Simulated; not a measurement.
Starting geometry of a relaxation of a model of amorphous Ti$_{10}$Al$_{12}$O$_{38}$, as a machine-learned potential (CHGNet) left it. It is a model cell: composition and starting density were chosen by hand, and all elements were melted together.

```
Al6Ti5O19
1.0
    9.06602     0.00000     0.00000
    0.00000     9.06602     0.00000
    0.00000     0.00000     9.06602
Ti Al O
10 12 38
Cartesian
  2.63417   2.32508   2.18779
  3.60018   0.54850   8.43483
  6.03269   4.66681   8.37656
  5.73186   1.54792   6.45484
  4.09806   7.85226   2.28288
  4.95136   6.98566   5.88502
  2.38885   4.74990   8.66730
  7.84920   7.86706   5.64640
  0.02112   0.14961   8.61638
  6.75836   6.03701   2.49076
  1.40917   5.76644   2.02914
  8.98154   3.41934   6.87721
  3.80838   4.98046   3.64578
  1.92840   8.05825   6.27672
  8.44943   6.12233   8.61798
  5.79002   2.73001   3.12125
  0.63789   1.20577   4.62311
  0.45494   5.55794   4.51891
  6.67266   1.97540   0.40785
  6.64012   4.78101   5.40276
  7.66141   0.01475   2.53920
  3.83166   0.62216   4.59202
  1.58242   3.82886   7.41500
  2.13488   4.17042   1.36101
  5.45137   1.27472   8.39632
  7.00421   6.00170   0.63054
  1.16460   2.08696   3.18415
  6.40862   7.86185   2.41517
  1.05554   6.07929   0.19314
  4.43245   7.99710   4.37236
  2.05060   5.17758   3.82026
  1.72409   9.00748   7.80925
  6.77562   1.52500   2.15084
  6.18081   3.38266   6.66048
  6.05747   3.56151   0.78084
  8.16909   1.71980   8.58566
  9.05447   1.85457   6.08511
  7.06456   6.58787   4.64267
  5.41763   1.68944   4.57191
  4.70266   5.27475   5.15158
  0.63850   7.00908   5.60338
  6.59094   4.24053   3.59731
  8.11365   4.47285   8.06051
  4.79438   5.97329   2.49559
  4.18897   4.90602   8.38401
  4.15339   8.31197   0.46292
  6.34026   8.73904   6.23257
  3.62723   0.75622   2.77486
  8.50635   4.47011   5.45977
  2.78583   1.76216   0.40776
  3.43004   7.27968   6.77187
  8.86956   8.82924   1.27244
  6.31407   6.01234   6.90873
  4.06676   3.32318   3.00520
  8.84918   5.86556   2.82873
  2.07179   0.20310   4.97874
  8.34764   7.71648   7.73102
  3.94313   1.10502   6.45952
  2.47023   7.19851   2.24357
  8.36768   0.01131   4.19176
```

Computed with PBE, scalar-relativistic without spin-orbit coupling (plane waves to 420 eV, PAW). Sampling: the zone centre alone; Fermi-Dirac width 0.02 eV; no spin polarisation. The cell may change its shape at fixed volume.

Neighbours within Ti-Ti 3.12 Å, Ti-Al 2.89 Å, Ti-O 2.50 Å, Al-Al 2.66 Å, Al-O 2.22 Å, O-O 1.58 Å count as bonded. Two cations that share two anions don't count as bonded, nor two that share one unless they lie closer than Ti-Ti 3.04 Å, Ti-Al 2.81 Å, Al-Al 2.59 Å.

What does the relaxation do?

The energy falls by 20 meV/atom in 30 steps, and the largest force component goes from 0.42 to 0.028 eV/Å. The run converged. Stress components of up to 1.0 GPa stay. Mean coordination at one set of cut-offs (metal atoms count anions alone where O, N, F or Cl are present): Ti 5.20 to 5.20, Al 4.33 to 4.42, O 2.74 to 2.76.

Which 6 atoms move most, and how (Å, apart from the cell's own change and a common shift)?


```json
[
 {"atom": "O51", "dx": "-0.78", "dy": "-0.69", "dz": "0.17"},
 {"atom": "O30", "dx": "0.10", "dy": "-0.21", "dz": "0.83"},
 {"atom": "Ti6", "dx": "-0.42", "dy": "-0.60", "dz": "0.42"},
 {"atom": "O47", "dx": "0.57", "dy": "0.46", "dz": "0.20"},
 {"atom": "O52", "dx": "-0.30", "dy": "0.33", "dz": "-0.45"},
 {"atom": "O48", "dx": "0.35", "dy": "-0.45", "dz": "0.26"}
]
```
